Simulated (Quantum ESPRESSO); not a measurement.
Output of a Quantum ESPRESSO run (abridged):

```
     Message from routine setup:
     using ibrav=0 with symmetry is DISCOURAGED, use correct ibrav instead
     G-vector sticks info
     --------------------
     sticks:   dense  smooth     PW     G-vecs:    dense   smooth      PW
     Sum         955     757    211                40679    29133    4465

     bravais-lattice index     =            0
     lattice parameter (alat)  =       8.3054  a.u.
     unit-cell volume          =     851.4714 (a.u.)^3
     number of atoms/cell      =            5
     number of atomic types    =            3
     number of electrons       =        44.00
     number of Kohn-Sham states=           26
     kinetic-energy cutoff     =      40.0000  Ry
     charge density cutoff     =     200.0000  Ry
     scf convergence threshold =      1.0E-11
     mixing beta               =       0.7000
     number of iterations used =            8  plain     mixing
     Exchange-correlation=  SLA  PZ   NOGX NOGC
                           (   1   1   0   0   0   0   0)

     crystal axes: (cart. coord. in units of alat)
               a(1) = (   1.000000   0.000000   0.000000 )
               a(2) = (  -0.500000   0.866025   0.000000 )
               a(3) = (   0.000000   0.000000   1.716138 )

     reciprocal axes: (cart. coord. in units 2 pi/alat)
               b(1) = (  1.000000  0.577350 -0.000000 )
               b(2) = (  0.000000  1.154701  0.000000 )
               b(3) = (  0.000000 -0.000000  0.582704 )

     ./ba_lda_v1.uspp.F.UPF
     Pseudo is Ultrasoft + core correction, Zval = 10.0
     Using radial grid of  907 points,  7 beta functions with:
     Q(r) pseudized with  6 coefficients,  rinner =    1.700   1.700   1.700
                                                       1.700   1.700   1.700
                                                       1.700

     ./cd_lda_v1.uspp.F.UPF
     Pseudo is Ultrasoft + core correction, Zval = 12.0
   [... lines left out ...]
         5        P      tau(   5) = (  -0.0000000   0.5773503   0.4606631  )

   Crystallographic axes

     site n.     atom                  positions (cryst. coord.)
         1        Ba     tau(   1) = (  0.0000000  0.0000000  0.0000000  )
         2        Cd     tau(   2) = (  0.6666667  0.3333333  0.3696900  )
         3        Cd     tau(   3) = (  0.3333333  0.6666667  0.6303100  )
         4        P      tau(   4) = (  0.6666667  0.3333333  0.7315700  )
         5        P      tau(   5) = (  0.3333333  0.6666667  0.2684300  )

     number of k points=    12  Fermi-Dirac smearing, width (Ry)=  0.0007
                       cart. coord. in units 2pi/alat
        k(    1) = (   0.0000000   0.0000000   0.0000000), wk =   0.0266667
        k(    2) = (   0.0000000   0.0000000   0.1942345), wk =   0.0533333
        k(    3) = (   0.0000000   0.2309401   0.0000000), wk =   0.1600000
   [... 9 lines left out ...]

     Dense  grid:    40679 G-vectors     FFT dimensions: (  40,  40,  72)

     Smooth grid:    29133 G-vectors     FFT dimensions: (  36,  36,  60)

     Initial potential from superposition of free atoms

     starting charge      42.9869, renormalised to      44.0000

     negative rho (up, down):  1.409E-01 0.000E+00
     Self-consistent Calculation

     iteration #  1     ecut=    40.00 Ry     beta= 0.70
     Davidson diagonalization with overlap

---- Real-time Memory Report at c_bands before calling an iterative solver
           282 MiB given to the printing process from OS
            60 MiB allocation reported by mallinfo(arena+hblkhd)
------------------
     ethr =  1.00E-02,  avg # of iterations =  2.1

     Threshold (ethr) on eigenvalues was too large:
     Diagonalizing with lowered threshold

     Davidson diagonalization with overlap

---- Real-time Memory Report at c_bands before calling an iterative solver
           310 MiB given to the printing process from OS
            75 MiB allocation reported by mallinfo(arena+hblkhd)
------------------
     ethr =  6.60E-04,  avg # of iterations =  1.9

     negative rho (up, down):  1.310E-01 0.000E+00

     total energy              =    -330.61122257 Ry
     estimated scf accuracy    <       0.28265286 Ry

     iteration #  2     ecut=    40.00 Ry     beta= 0.70
     Davidson diagonalization with overlap

   [... lines left out ...]
     estimated scf accuracy    <       0.01312067 Ry

   [... 7 blocks of this kind left out ...]

     iteration # 11     ecut=    40.00 Ry     beta= 0.70
     Davidson diagonalization with overlap

---- Real-time Memory Report at c_bands before calling an iterative solver
           324 MiB given to the printing process from OS
            89 MiB allocation reported by mallinfo(arena+hblkhd)
------------------
     ethr =  1.59E-12,  avg # of iterations =  4.6

     negative rho (up, down):  1.298E-01 0.000E+00

     total energy              =    -330.73197485 Ry
     estimated scf accuracy    <          2.3E-10 Ry

     iteration # 12     ecut=    40.00 Ry     beta= 0.70
     Davidson diagonalization with overlap

---- Real-time Memory Report at c_bands before calling an iterative solver
           324 MiB given to the printing process from OS
            89 MiB allocation reported by mallinfo(arena+hblkhd)
------------------
     ethr =  5.14E-13,  avg # of iterations =  3.7

     negative rho (up, down):  1.298E-01 0.000E+00
     End of self-consistent calculation

          k = 0.0000 0.0000 0.0000 (  3683 PWs)   bands (ev):

   -19.0690  -4.6764  -4.0921  -4.0921  -2.3133  -1.6070  -0.3021  -0.3021
    -0.2864  -0.2864   0.0572   0.0572   0.1704   0.3594   0.3594   0.7082
     4.0317   7.2354   7.2354   8.2725   8.3711   8.3711   8.9802   9.0836
    10.2549  11.1250

     occupation numbers
     1.0000   1.0000   1.0000   1.0000   1.0000   1.0000   1.0000   1.0000
     1.0000   1.0000   1.0000   1.0000   1.0000   1.0000   1.0000   1.0000
     1.0000   1.0000   1.0000   1.0000   1.0000   1.0000   0.0000   0.0000
     0.0000   0.0000

          k = 0.0000 0.0000 0.1942 (  3647 PWs)   bands (ev):

   -19.0690  -4.7116  -4.0924  -4.0924  -2.1014  -1.6691  -0.3064  -0.3064
    -0.2764  -0.2764   0.0605   0.0605   0.1759   0.3500   0.3500   0.3924
     4.5672   7.1425   7.4496   7.4496   7.9894   7.9894   8.9540   9.9513
    10.9238  11.1714

     occupation numbers
     1.0000   1.0000   1.0000   1.0000   1.0000   1.0000   1.0000   1.0000
     1.0000   1.0000   1.0000   1.0000   1.0000   1.0000   1.0000   1.0000
     1.0000   1.0000   1.0000   1.0000   1.0000   1.0000   0.0000   0.0000
     0.0000   0.0000

   [... 10 blocks of this kind left out ...]

     the Fermi energy is     8.7475 ev

!    total energy              =    -330.73197485 Ry
     estimated scf accuracy    <          5.0E-12 Ry
     smearing contrib. (-TS)   =      -0.00000000 Ry
     internal energy E=F+TS    =    -330.73197485 Ry

     The total energy is F=E-TS. E is the sum of the following terms:
     one-electron contribution =     -76.77470860 Ry
     hartree contribution      =      69.96285537 Ry
     xc contribution           =    -117.57301033 Ry
     ewald contribution        =    -206.34711129 Ry

     convergence has been achieved in  12 iterations

     negative rho (up, down):  1.298E-01 0.000E+00

     Forces acting on atoms (cartesian axes, Ry/au):

     atom    1 type  1   force =    -0.00000000    0.00000000    0.00000000
     atom    2 type  2   force =     0.00000000    0.00000000   -0.00102942
     atom    3 type  2   force =     0.00000000    0.00000000    0.00102942
     atom    4 type  3   force =     0.00000000   -0.00000000    0.00184022
     atom    5 type  3   force =     0.00000000    0.00000000   -0.00184022

     Total force =     0.002982     Total SCF correction =     0.000014

     negative rho (up, down):  1.298E-01 0.000E+00
          total   stress  (Ry/bohr**3)                   (kbar)     P=      -29.24
  -0.00019935   0.00000000   0.00000000          -29.33        0.00        0.00
   0.00000000  -0.00019935   0.00000000            0.00      -29.33        0.00
   0.00000000   0.00000000  -0.00019768            0.00        0.00      -29.08

   JOB DONE.
```

Task: What input produced this log?

Result: Other spellings and defaults could give the same log, and not every line can be read from it. The input that was run (DFT, LDA (PZ), plane waves, GBRV 1.5 ultrasoft (LDA) pseudopotentials):

```fortran
&control
 calculation = 'scf',
 prefix = 'scf',
 outdir = './work',
 pseudo_dir = './',
 verbosity = 'high',
 tprnfor = .true.,
 tstress = .true.,
/
&system
 ibrav = 0,
 nat = 5,
 ntyp = 3,
 ecutwfc = 40,
 ecutrho = 200,
 occupations = 'smearing',
 smearing = 'fermi-dirac',
 degauss = 0.000734986,
/
&electrons
 conv_thr = 1.0e-11,
 mixing_beta = 0.7,
/
ATOMIC_SPECIES
Ba   137.3270  ba_lda_v1.uspp.F.UPF
Cd   112.4140  cd_lda_v1.uspp.F.UPF
P     30.9738  p_lda_v1.5.uspp.F.UPF
CELL_PARAMETERS angstrom
   4.3950467963     0.0000000000     0.0000000000
  -2.1975233981     3.8062221764     0.0000000000
   0.0000000000     0.0000000000     7.5425090000
ATOMIC_POSITIONS crystal
Ba    0.0000000000    0.0000000000    0.0000000000
Cd    0.6666666667    0.3333333333    0.3696900000
Cd    0.3333333333    0.6666666667    0.6303100000
P     0.6666666667    0.3333333333    0.7315700000
P     0.3333333333    0.6666666667    0.2684300000
K_POINTS automatic
5 5 3  0 0 0
```

The starting cell comes from a database of computed structures (which also holds hypothetical and non-ambient phases and stackings), without a prior relaxation at this level. Its lattice was rescaled by a random factor within 2.5 % of one.
